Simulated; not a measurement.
The slab is Si(100) 2x1 dimer surface, one row of 4 dimers, 5 layers, bottom layer H-capped and fixed, every top atom capped by H; cell 7.7 x 15.3 Å; two neighbouring H replaced by OH; about 5 Å thick over the host's atoms, 24 atoms held; the lower dihydride is canted and the layers over it are shifted sideways by a few tenths of an Å, alike in all states. Computed with PBE-D3(BJ) (plane waves to 420 eV, PAW). k mesh 2 x 1 x 1. The slab states were run without spin polarisation. No spin-orbit coupling. Slab thickness, cell and mesh are as stated and are not converged limits. Energies are static: no zero-point or thermal part.

End point of the saddle search for this step (that it has no second negative curvature is not shown): the surface fragment of TMI exchanges a second ligand with a neighbouring O-H group, starting from the surface left by an earlier step (TMI exchanges a ligand with a surface O-H group and alkane forms), after CH4 has left. Atoms near the reaction:

```csv
atom,x (Å),y (Å),z (Å)
H(30),1.148,4.454,8.997
Si(32),1.634,8.316,7.649
O(62),-2.878,8.288,9.185
O(64),0.824,8.353,9.116
H(65),0.395,7.464,9.879
In(a0),-1.133,8.868,10.078
C(a5),-1.053,10.737,11.134
H(a6),-2.045,10.971,11.533
H(a7),-0.316,10.672,11.940
H(a8),-0.750,11.507,10.415
C(a9),-0.378,6.738,10.822
H(a10),0.384,5.975,10.580
H(a11),-0.287,6.926,11.899
H(a12),-1.339,6.256,10.595
```

Question: Which atoms move along the unstable mode, and how sharp is the barrier?

Answer: 
```csv
atom,x,y,z (unit mode)
H(65),-0.48,-0.35,0.56
In(a0),0.08,0.17,-0.26
O(64),-0.02,0.21,-0.12
H(a10),0.03,-0.22,0.09
```
The curvature along the mode is -9.5 eV/Å^2 (its overall sign is arbitrary for the vector); the point lies 0.98 eV over the start.

Here TMI is trimethylindium.
